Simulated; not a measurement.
This concerns the energy of one form of B2O3 over another. The value is E(A) − E(B), in meV per atom.

A: B2O3 (P-62c), 30 atoms in the cell; this is a structure built by hand that this text hasn't matched to a measured one, k-point mesh 6×5×5 on the run's own vectors.
```
CELL_PARAMETERS angstrom
      0.00000     0.00000     6.62676
      8.81930     0.00000     0.00000
     -4.40965     7.63774     0.00000
ATOMIC_POSITIONS crystal
  O  0.25000 0.94964 0.28291
  B  0.25000 0.80552 0.30356
  O  0.25000 0.83652 0.47344
  B  0.25000 0.96905 0.13908
  O  0.25000 0.82997 0.96939
  O  0.25000 0.71709 0.66673
  B  0.25000 0.69644 0.50196
  O  0.25000 0.52656 0.36308
  B  0.25000 0.86092 0.82997
  O  0.25000 0.03061 0.86058
  O  0.25000 0.33327 0.05036
  B  0.25000 0.49804 0.19448
  O  0.25000 0.63692 0.16348
  B  0.25000 0.17003 0.03095
  O  0.25000 0.13942 0.17003
  O  0.75000 0.28291 0.94964
  B  0.75000 0.13908 0.96905
  O  0.75000 0.17003 0.13942
  B  0.75000 0.30356 0.80552
  O  0.75000 0.16348 0.63692
  O  0.75000 0.05036 0.33327
  B  0.75000 0.03095 0.17003
  O  0.75000 0.86058 0.03061
  B  0.75000 0.19448 0.49804
  O  0.75000 0.36308 0.52656
  O  0.75000 0.66673 0.71709
  B  0.75000 0.82997 0.86092
  O  0.75000 0.96939 0.82997
  B  0.75000 0.50196 0.69644
  O  0.75000 0.47344 0.83652
```

B: B2O3 (P-62c), 10 atoms in the cell; this is a structure built by hand that this text hasn't matched to a measured one, k-point mesh 12×12×6 on the run's own vectors.
```
CELL_PARAMETERS angstrom
      4.38771     0.00000     0.00000
     -2.19385     3.79987     0.00000
      0.00000     0.00000     6.66831
ATOMIC_POSITIONS crystal
  O  0.95438 0.28758 0.25000
  B  0.66667 0.33333 0.25000
  B  0.00000 0.00000 0.25000
  O  0.71242 0.66680 0.25000
  O  0.33320 0.04562 0.25000
  O  0.28758 0.95438 0.75000
  B  0.00000 0.00000 0.75000
  B  0.33333 0.66667 0.75000
  O  0.04562 0.33320 0.75000
  O  0.66680 0.71242 0.75000
```

All numbers come from an electronic-structure code, plane waves with PAW, the program's default PAW set, cutoff 420 eV, 500 eV for r2SCAN. The structures are at rest with PBE+D3(BJ); other levels are single points on them. HSE06 runs on coarser k-point meshes, mended by the PBE difference between the two meshes. Neutral cells; Fermi-Dirac smearing of at most 0.05 eV in the solids, energies taken to zero width. The lattices are those relaxed with PBE+D3(BJ), so at other levels the solids can be strained, which adds to the spread. Larger cells are relaxed from a start prepared with the learned potential CHGNet, on a coarser mesh till forces fall under 0.03 eV/Å, which some starts already meet. A dispersion term (D3(BJ), or D4 for r2SCAN) was computed beside these levels and is taken off wherever the name lacks it. Static lattices, no vibrational contributions. Cells are local rest points, mostly with their start's symmetry.

What is the computed value (r2SCAN+D4)?

3 meV/atom for A less B, too close to call.

What do the other levels give, and how wide is the spread?


```json
[
 {"Method": "PBE", "value (meV/atom)": "-31", "less r2SCAN+D4": "-34"},
 {"Method": "PBE+D3(BJ)", "value (meV/atom)": "-10", "less r2SCAN+D4": "-13"},
 {"Method": "r2SCAN", "value (meV/atom)": "-11", "less r2SCAN+D4": "-14"},
 {"Method": "HSE06", "value (meV/atom)": "-27", "less r2SCAN+D4": "-30"}
]
```

The levels span 34 meV/atom, from PBE (-31) to r2SCAN+D4 (3).
